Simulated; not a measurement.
**KZnF3, response to strain**

The parent structure is KZnF3 in the cubic perovskite structure (space group Pm-3m, No. 221; a = 4.1275 Å). Axes: x, y, z lie along the cube axes.

Strains are applied to the cell and any free atomic positions relax.

Computed with PBE (PAW, without spin-orbit coupling).

Notes on the quantities. energy relative to the base: free energy F; pressure: mean of the normal stresses, compression positive.

```csv
variant,hole mass,energy relative to the base,smallest direct gap,electron mass,pressure
base,–,0 meV/atom,5.22 eV,0.44 mₑ (at Γ),0.01 GPa
uniaxial strain ε_zz = −3.00 %,"0.58 mₑ along z, 2.1 mₑ across (at R)",+5.1 meV/atom,5.46 eV,0.45 mₑ (at Γ),2.40 GPa
uniaxial strain ε_zz = −2.40 %,"0.57 mₑ along z, 2.1 mₑ across (at R)",+3.2 meV/atom,5.41 eV,0.45 mₑ (at Γ),1.87 GPa
uniaxial strain ε_zz = −1.80 %,"0.57 mₑ along z, 2.2 mₑ across (at R)",+1.8 meV/atom,5.37 eV,0.44 mₑ (at Γ),1.37 GPa
uniaxial strain ε_zz = −1.20 %,"0.57 mₑ along z, 2.2 mₑ across (at R)",+0.8 meV/atom,5.32 eV,0.44 mₑ (at Γ),0.89 GPa
uniaxial strain ε_zz = −0.60 %,"0.57 mₑ along z, 2.3 mₑ across (at R)",+0.2 meV/atom,5.27 eV,0.44 mₑ (at Γ),0.44 GPa
```

Effective masses come from finite differences of ±0.01 Å⁻¹. Stability against distortions was not tested. Many cubic perovskites are stable only at high temperature; tilts and polar distortions were not tested.
